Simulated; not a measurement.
(Hf,Si)O2: Hf₁₃O₃₂Si₃

A 48-atom cell of (Hf,Si)O2 started in the monoclinic (baddeleyite) structure, site fractions Hf 0.812, Si 0.188, short-range order 0.00 among the nearest mixed sites of the first mixed sublattice (0 is random, a negative value favours unlike neighbours), space group P1 at the end.

The numbers are results of PBE (plane waves to 420 eV, PAW), not measurements. Scalar-relativistic, without spin–orbit coupling; PBE gaps are too small against experiment. Its k-point mesh 2×2×4, Fermi–Dirac width 0.01 eV.

- volume per atom: 11.50 Å³
- Hf–O bonds (within 1.22 times the sum of covalent radii): 2.180 Å on average, from 1.994 to 2.725 (90)
- O–Si bonds (within 1.22 times the sum of covalent radii): 1.745 Å on average, from 1.640 to 1.962 (14)
- check of the structure type: not passed: over a tenth of the atoms count other neighbours than the ideal type within 1.2 times their shortest bond (scaled by covalent radii), so no mixing enthalpy is given
- PBE gap over the mesh and listed points off it: 4.14 eV

```xyz
48
Lattice="9.9608 -0.0600 -1.5262 -0.0290 10.1403 0.1907 0.1162 0.0993 5.4469" Properties=species:S:1:pos:R:3 pbc="T T T"
Hf     1.5476     2.5186     3.6121
Hf     1.5021     7.3941     3.8596
Hf     6.1255     2.5373     2.9111
Hf     6.3666     7.3623     3.0155
Si     3.6813     2.7665     0.8197
Hf     3.6603     7.8232     1.1902
Hf     8.5066     2.5626     0.4102
Hf     8.7118     7.7268     0.4181
Si     3.8086     5.0154     3.8827
Hf     3.7969    10.0134     3.9358
Hf     8.6969     4.7989     3.0831
Hf     8.8330    10.0971     3.1275
Hf     1.4300     0.2884     1.0393
Hf     1.3626     5.1661     1.0091
Si     6.4842    -0.2774    -0.3203
Hf     6.2544     5.2045     0.2926
O      0.5015     1.2221     4.8448
O      0.2785     6.1805     4.9359
O      5.5786     0.9242     4.0572
O      5.1654     6.1029     4.1290
O      4.4277     4.0764     0.0499
O      4.9052     9.1410     0.1707
O      9.6741     3.8657    -0.7812
O      9.7417     9.0849    -0.6467
O      4.6150     3.9071     2.9595
O      4.7469     8.6159     2.8777
O      9.7824     3.6172     1.8720
O      9.7185     8.5803     2.1051
O      0.2314     1.4482     2.1754
O      0.4053     6.5427     2.1969
O      4.9532     1.8972     1.3812
O      5.2952     6.5917     1.3774
O      2.3436     4.2563     4.3982
O      2.4585     9.0518     5.1372
O      7.2531     3.7486     4.3089
O      7.2618     8.9566     4.0899
O      2.8681     1.6195    -0.1644
O      2.6554     6.4523     0.0087
O      7.7094     0.9072    -0.5098
O      7.5767     6.3310    -0.8497
O      2.6868     1.0984     2.6322
O      2.9247     6.1374     2.7908
O      7.8013     1.5038     2.1664
O      7.7856     6.3472     1.8782
O      2.3765     3.4446     1.6560
O      2.2497     8.7824     2.3641
O      7.1959     3.8691     1.5517
O      7.2136     9.0087     1.2257
```
